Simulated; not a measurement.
System: SiO2 (P4₁2₁2, No. 92). Method: r²SCAN+rVV10 (PAW).

Settings: plane-wave cutoff 560 eV, 8×8×6 k mesh (along the axes of the cell as run), Fermi–Dirac smearing 0.01 eV, scalar-relativistic PAW data made under PBE.

Shape and atoms are relaxed at each volume.

The direct gap at Γ against volume; x = 100 ln(V/13.475 Å³). One gap is withheld.

| V (Å³/atom) | x | gap (eV) |
|---|---|---|
| 12.936 | -4.08 | ? |
| 13.206 | -2.02 | 6.397 |
| 13.475 | 0.00 | 6.353 |
| 13.745 | 1.98 | 6.310 |
| 14.014 | 3.92 | 6.266 |

Problem. Fit a straight line to the rows shown, give the volume deformation potential and predict the withheld gap.

Solution. Means of the 4 rows: x̄ = 0.970, ȳ = 6.3315 eV. Σ(x − x̄)(y − ȳ) = -0.4316 and Σ(x − x̄)² = 19.604, so the slope is -0.0220 eV per unit of x, and dE_g/d ln V = -2.2 eV. At x = -4.08: 6.3315 + (-0.0220) × (-4.08 − (0.970)) = 6.443 eV. The run gives 6.441 eV, 0.002 eV below the line.

Note: the relaxed volume, 13.475 Å³/atom, lies below the 14.109 Å³/atom of the cell from which the relaxation started.
